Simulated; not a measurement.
Base system: C in the diamond structure (space group Fd-3m, No. 227; a = 3.5538 Å).

Levels (PAW): PBEsol (420 eV, spin-orbit coupling left out); HSE06 (420 eV, without spin-orbit coupling).

Its gap is 4.03 eV with PBEsol and 5.31 eV with HSE06.

The change: Si replaces 33.3 % of the C, ordered in a cell of 6 atoms (starting symmetry P-3m1) and fully relaxed.

With PBEsol the gap becomes 1.26 eV.

### Question
If the HSE06 correction stayed the same, what would the HSE06 gap be, and what does the HSE06 run give?

### Answer
A rigid correction of +1.28 eV gives 2.54 eV. The HSE06 run gives 2.34 eV, so the correction itself changes by -0.20 eV.

Single points use the geometry relaxed with PBEsol. HSE06 was sampled on its mesh, a few special points and the semilocal edge points, so its gap is an upper bound. Each cell is one ordered arrangement of few atoms, which overstates ordering effects compared with a random alloy. No phonon test of stability was made.
